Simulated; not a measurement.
## (Zn,Sn)N: SnZnN2

A 32-atom cell of (Zn,Sn)N started in the wurtzite structure, site fractions Zn 0.500, Sn 0.500, short-range order -0.25 among the nearest mixed sites of the first mixed sublattice (0 is random, a negative value favours unlike neighbours), space group P1 at the end.

Method: PBE (plane waves to 420 eV, PAW). No spin–orbit coupling. Its k-point mesh 4×4×2, Fermi–Dirac width 0.01 eV.

volume per atom: 13.92 Å³
N–Sn bonds (within 1.22 times the sum of covalent radii): 2.097 Å on average, from 2.049 to 2.148 (32)
N–Zn bonds (within 1.22 times the sum of covalent radii): 2.071 Å on average, from 2.012 to 2.123 (32)
PBE gap over the mesh and listed points off it: closed or nearly so

```
CELL_PARAMETERS angstrom
      6.82040    -0.00229     0.00074
     -3.41218     5.89880    -0.00277
      0.00119    -0.00448    11.07642
ATOMIC_POSITIONS crystal
  Sn 0.16127 0.33272 0.00200
  Sn 0.16342 0.33014 0.49357
  Zn 0.15666 0.82377 0.99891
  Zn 0.16313 0.82973 0.49993
  Sn 0.67594 0.34232 0.99968
  Sn 0.66844 0.33395 0.50023
  Zn 0.67043 0.83050 0.99771
  Zn 0.66806 0.83182 0.50577
  Zn 0.33585 0.16827 0.24938
  Sn 0.33285 0.15967 0.74521
  Sn 0.33848 0.67579 0.24984
  Sn 0.34476 0.67593 0.75043
  Zn 0.83216 0.16826 0.24900
  Zn 0.82312 0.15357 0.74967
  Sn 0.83601 0.67317 0.24908
  Zn 0.82981 0.67111 0.75538
  N  0.16857 0.33542 0.19043
  N  0.16314 0.33157 0.68737
  N  0.17106 0.84151 0.18655
  N  0.15971 0.82563 0.68746
  N  0.66627 0.33402 0.18950
  N  0.66982 0.33447 0.68997
  N  0.67078 0.84167 0.18694
  N  0.67121 0.83292 0.68762
  N  0.33165 0.16136 0.43859
  N  0.33198 0.16381 0.93690
  N  0.33404 0.66828 0.43939
  N  0.33388 0.66726 0.94006
  N  0.82887 0.16084 0.43658
  N  0.82981 0.16136 0.93712
  N  0.83410 0.66852 0.43827
  N  0.83473 0.67063 0.93943
```
